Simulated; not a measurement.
**CsSnBr3: pressure 30 GPa**

Consider CsSnBr3 in the cubic perovskite structure (space group Pm-3m, No. 221; a = 5.8288 Å).

The change: a hydrostatic pressure of 30 GPa.

Calculations: r2SCAN (PAW, no spin-orbit coupling). k-mesh 6×6×6 (Γ-centred); smearing 0.05 eV (Fermi–Dirac).

```csv
quantity,base,changed,shift
lattice parameter a,582.9 pm,497.8 pm,-85.1 pm
shortest interatomic distance,291.4 pm,248.9 pm,-42.5 pm
enthalpy H = E + PV relative to the base's energy,–,+5.53 eV/atom,–
band gap,0.64 eV,zero,–
```

Cost of the whole job for the changed cell (relaxation, final SCF and bands): roughly 90 core-seconds.

A case with no gap was solved on a k-mesh chosen for an insulator, which is coarse for it. Load acts through the strain it causes; cell and atoms are relaxed under it. Whether these cells are dynamically stable was not tested. No other phases were tried under pressure. All final runs are without spin polarisation. Many cubic perovskites are stable only at high temperature; tilts and polar distortions were not tested. The zero or small gap of CsSnBr3 under pressure 30 GPa can change with the level of theory.
